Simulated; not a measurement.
Input and output of a self-consistent single point for SnS2 (P6_3mc, 6 atoms in the cell).

Level of theory: HSE06 (plane waves, PAW).

```yaml
crystal:
  lattice:
    - [3.74716, 0.00000, 0.00000]
    - [-1.87358, 3.24514, 0.00000]
    - [0.00000, 0.00000, 12.57833]
  atoms:
    - { symbol: Sn, position: [0.33333, 0.66667, 0.62501] }
    - { symbol: Sn, position: [0.66667, 0.33333, 0.12501] }
    - { symbol: S, position: [0.66667, 0.33333, 0.74340] }
    - { symbol: S, position: [0.33333, 0.66667, 0.24340] }
    - { symbol: S, position: [0.00000, 0.00000, 0.00659] }
    - { symbol: S, position: [0.00000, 0.00000, 0.50659] }
```

Reference input (self-consistent single point, DFT, HSE06, plane waves, default PAW files made with PBE): basis.ecutwfc = 420 eV; kpoints.mp_grid.grid = 6 6 1; hamiltonian.xc = hse06; hamiltonian.pseudopotentials = {kind: paw} (the program's default PAW files); scf.occupations.method = gaussian; scf.occupations.width = 0.01 eV. This run's input differs from it in these lines:

```diff
@@ -22,2 +22,3 @@
   occupations: { method: gaussian, width: 0.01 eV }
+  algorithm: direct_min
 output:
```

Output, abridged:

```
Error: scf.algorithm: direct_min / scf.convergence.dm_fallback with hamiltonian.xc: <hybrid> without scf.eigensolver.kind.support_functions — direct minimisation on plane waves has no term of exact exchange; use an LDA or a GGA, or take scf.algorithm: direct_min and scf.convergence.dm_fallback out of the deck
```

The program stopped before any SCF iteration. 

The starting cell comes from a database of computed structures (which also holds hypothetical and non-ambient phases and stackings), without a prior relaxation at this level. Its lattice was rescaled by a random factor within 2.5 % of one.

Keys are those of the program.
